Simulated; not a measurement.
## Zr: transverse stress against strain

Zr (hcp, P6_3/mmc, 23.402 Å³/atom at rest, c along z) under a strain ε along a direction in the basal plane (axis x), the other axes held. PBE in a plane-wave DFT program (PAW, default set), 420 eV, 21×21×11 Γ-centred mesh, Fermi-Dirac smearing 0.10 eV; ions are relaxed within the symmetry of each cell. Stress is positive for a compressed cell.

Here s stands for strain and y for stress zz.

| strain (%) | stress zz (GPa) |
|---|---|
| -3.00 | ? |
| -1.50 | 1.00 |
| -1.00 | 0.67 |
| -0.50 | 0.33 |
| 0.00 | 0.00 |
| 0.50 | -0.33 |
| 1.00 | -0.66 |
| 1.50 | -0.98 |

Taking a straight line for y over the 7 complete rows: Means: s 0, y 0.004. About the means, the sum of products is -4.6300 and the sum of squares of s is 7.0000; the slope is their ratio. Least squares gives y = 0.004 - 0.6614·s. Residuals (row less fit): 0.004, 0.005, -0.005, -0.004, -0.003, -0.003, 0.008; standard error 0.006 (degrees of freedom: 5). The slope gives the elastic constant C13 = 66 ± 0.2 GPa.

Question: Predict the withheld y at s = -3.00 from the fit, and compare with the calculation.

Answer: y = 0.004 - 0.6614 × (-3.0) = 1.988 GPa. The calculation gives 2.05 GPa, 0.062 GPa above the prediction (2.0 % of the range of y in the table). The row lies outside the fitted rows, so this is an extrapolation. The fitted rows scatter only by rounding.

One order more, fitted to all 13 runs of the series, follows each within 0.01, so the miss is the next term of a smooth law. In a metal these values are sensitive to mesh and smearing; energies are taken to zero smearing, stresses follow the free energy. Rows are the converged runs of the series near zero and its far end; series whose fitted rows scatter by over a few per cent of the range, as at a crossing or softening among them, aren't shown in this form. Most that stay on the fit to the last digits aren't either.
